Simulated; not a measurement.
Cd under a change: tensor shear ε_xz = +0.73 %

Consider Cd in the hcp (Mg type) structure (space group P6_3/mmc, No. 194; a = 3.029 Å, c = 5.759 Å; relaxed with 0.1 eV smearing). Axes: x lies along a and z along c of the hexagonal cell.

One thing is altered: tensor shear ε_xz = +0.73 % (engineering shear γ = 0.0146), atoms relaxed at fixed cell.

The values are results of PBE, PAW, 420 eV (without spin-orbit coupling), not measurements. Settings: 22×22×10 k-points, 0.1 eV Fermi–Dirac smearing.

- Volume per atom = 22.88 Å³ (base 22.89 Å³)
- Space group = C2/c (No. 15) (base P6_3/mmc (No. 194))
- Shortest interatomic distance = 3.029 Å (base 3.029 Å)
- Energy relative to the base (free energy F) = +0.2 meV/atom
- Pressure (mean of the normal stresses, compression positive) = 0.0 GPa (base 0.0 GPa)
- Band gap = zero (base zero)
- Stress (xx, yy, zz, yz, xz, xy; compression positive) = (0.0, 0.0, 0.0, 0.0, -0.2, 0.0) GPa

The cells carry an imposed strain or load. Whether these cells are dynamically stable was not tested.
